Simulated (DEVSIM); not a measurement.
Structure: Al/Ta2O5/n-Ge capacitor, at 300 K.

Layer 1 from the left is Ta2O5, thickness (nm) 13.0. Layer 2 from the left is Ge, thickness (nm) 2700, Nd (cm⁻³) 5e16.

Metal gate on the left, work function 4.1 eV. Fixed charge at the semiconductor interface -2.6e10 cm⁻² (in units of +e); interface traps 5.3e10 cm⁻² eV⁻¹, uniform in energy, neutral level at 0.3 of the gap above the valence band.

The device is made up for the run: typed textbook-type constants, with dimensions and the other settings drawn at random. Values at 300 K.

Ta2O5: gap (eV) 4.4, affinity (eV) 3.3, permittivity 24. Ge: gap (eV) 0.664, affinity (eV) 4, permittivity 16, Nc (cm⁻³) 1.04e19, Nv (cm⁻³) 6e18.

Simulated with DEVSIM: 1D Poisson equation in equilibrium, Boltzmann statistics, complete ionisation; no quantum confinement or tunnelling. Metal contacts follow the ideal Schottky-Mott rule: no Fermi-level pinning, no interface dipoles.

Question: What does the simulation give for the flat-band voltage, the minimum of the low-frequency capacitance?

Answer: flat-band voltage -0.03 V; minimum of the low-frequency capacitance 0.140 μF/cm².
